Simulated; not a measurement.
The parent structure is HgSe in the zinc blende structure (space group F-43m, No. 216).

```
HgSe
1.0
    0.00000     3.12999     3.12999
    3.12999     0.00000     3.12999
    3.12999     3.12999     0.00000
Hg Se
1 1
Direct
  0.00000   0.00000   0.00000
  0.75000   0.75000   0.75000
```

Cartesian axes are those of the cell as printed.

Computed with PBE/PAW, scalar-relativistic without spin-orbit coupling.

Strains are applied to the cell and any free atomic positions relax.

One change was made to it. Results:

| quantity | base | after |
|---|---|---|
| energy relative to the base (free energy F) | 0 meV/atom | +3.2 meV/atom |
| shortest interatomic distance | 2.711 Å | 2.688 Å |

Which change produced these results?
A) uniaxial strain ε_zz = −2.50 %
B) uniaxial strain ε_zz = +3.00 %
C) uniaxial strain ε_zz = +0.50 %
D) uniaxial strain ε_zz = −1.50 %

A, uniaxial strain ε_zz = −2.50 %. For comparison, the shortest interatomic distance in the other runs: uniaxial strain ε_zz = +3.00 % gives 2.738 Å; uniaxial strain ε_zz = +0.50 % gives 2.715 Å; uniaxial strain ε_zz = −1.50 % gives 2.697 Å.

No phonon test of stability was made. All final runs are without spin polarisation.
